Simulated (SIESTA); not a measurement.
Several settings converged on InAs (R3m, 2 atoms in the cell)

```yaml
crystal:
  lattice:
    - [0.00000, 3.02091, 3.02091]
    - [3.02091, 0.00000, 3.02091]
    - [3.02091, 3.02091, 0.00000]
  atoms:
    - { symbol: In, position: [0.00478, 0.00478, 0.00478] }
    - { symbol: As, position: [0.25000, 0.25000, 0.25000] }
```

Base method: SIESTA with LDA PW92, numerical atomic orbitals TZP, PseudoDojo LDA standard norm-conserving potentials (rewritten from UPF to PSML).

Base settings: XC.functional = LDA; XC.authors = PW92; potentials = PseudoDojo LDA standard; PAO.BasisSize = TZP; PAO.EnergyShift = 0.01 Ry; MeshCutoff = 300 Ry; kgrid.MonkhorstPack = 6 6 6; OccupationFunction = FD; ElectronicTemperature = 580.23 K; MaxSCFIterations = 150.

Core times come from one kind of shared machine, to one figure; runs under 30 s give none.

**Shifted k-point meshes**

Shifted meshes do not hold Γ, so a gap read on them misses any band edge there.

Only quantities that move along the ladder and can be compared are tabulated.

```csv
kgrid.MonkhorstPack,free energy less the last step's (meV/atom),pressure (GPa),largest difference of a force vector from the last step's (eV/Å),gap on the mesh (eV),core time / last (rough)
2 2 2 shifted by 0.5 0.5 0.5,60.37,-0.15,0.643,1.689,–
4 4 4 shifted by 0.5 0.5 0.5,1.68,-0.38,0.014,1.188,–
6 6 6 shifted by 0.5 0.5 0.5,0.44,-0.35,0.012,0.789,–
8 8 8 shifted by 0.5 0.5 0.5,0.19,-0.34,0.008,0.550,–
10 10 10 shifted by 0.5 0.5 0.5,0.10,-0.34,0.004,0.398,0.2
12 12 12 shifted by 0.5 0.5 0.5,0.05,-0.34,0.002,0.293,0.5
15 15 15 shifted by 0.5 0.5 0.5,0.01,-0.33,0.001,0.187,0.8
17 17 17 shifted by 0.5 0.5 0.5,0.00,-0.33,0.000,0.137,1
```

Coarsest kgrid.MonkhorstPack that holds the free energy within 0.5 meV/atom of the last step, with all finer ones: 6 6 6 shifted by 0.5 0.5 0.5; the step before is off by 1.7 meV/atom.

Coarsest kgrid.MonkhorstPack that holds the forces within 0.005 eV/Å of the last step, with all finer ones: 10 10 10 shifted by 0.5 0.5 0.5, at about 0.2 of the last step's time; the step before is off by 0.008 eV/Å.

**The k-point mesh at a smearing width of 0.3 eV**

In this ladder: ElectronicTemperature = 3481.36 K.

Only quantities that move along the ladder and can be compared are tabulated.

```tsv
kgrid.MonkhorstPack	free energy less the last step's (meV/atom)	pressure (GPa)	largest difference of a force vector from the last step's (eV/Å)	core time / last (rough)
4 4 4	59.49	0.49	0.013	–
5 5 5	18.81	0.10	0.007	–
6 6 6	6.53	-0.03	0.004	–
7 7 7	2.25	-0.09	0.002	0.1
9 9 9	0.31	-0.12	0.001	0.1
13 13 13	0.01	-0.13	0.000	0.2
15 15 15	0.00	-0.13	0.000	0.4
22 22 22	0.00	-0.13	0.000	1
```

Coarsest kgrid.MonkhorstPack that holds the pressure within 0.5 GPa of the last step, with all finer ones: 5 5 5; the step before is off by 0.62 GPa.

Coarsest kgrid.MonkhorstPack that holds the free energy within 2 meV/atom of the last step, with all finer ones: 9 9 9, at about 0.1 of the last step's time; the step before is off by 2.2 meV/atom.

Coarsest kgrid.MonkhorstPack that holds the forces within 0.005 eV/Å of the last step, with all finer ones: 6 6 6; the step before is off by 0.007 eV/Å.

**The width of Methfessel-Paxton smearing**

In this ladder: kgrid.MonkhorstPack = 10 10 10; OccupationFunction = MP; OccupationMPOrder = 1.

Narrow widths need finer meshes than wide ones, so the last steps can hold mesh noise.

Only quantities that move along the ladder and can be compared are tabulated; pressure and forces are left out, as mesh noise rules them at narrow widths.

| ElectronicTemperature | free energy less the last step's (meV/atom) | core time / last (rough) |
|---|---|---|
| 5802.26 K | 1.19 | 0.6 |
| 3481.36 K | 0.23 | 0.6 |
| 2320.9 K | 0.09 | 0.6 |
| 1160.45 K | 0.01 | 0.6 |
| 580.23 K | 0.00 | 1 |

Widest ElectronicTemperature that holds the free energy within 1 meV/atom of the last step, with all finer ones: 3481.36 K; the step before is off by 1.2 meV/atom.

On the base run: the starting cell has typed, rounded lattice constants, without a prior relaxation at this level. Its lattice was rescaled by up to half a per cent. One atom was moved a little off its site on purpose. Values carry the incompleteness of an atom-centred basis. The run gives no clean gap (levels at the Fermi energy touch, overlap or are partly filled at this smearing), which alone does not show that the compound is a metal.

Left out of this page: 2 runs of the series outside the window shown, repeating another row's setting, or not comparable; 1 run of the series unsound by tests on forces, stress, charge or solver warnings.
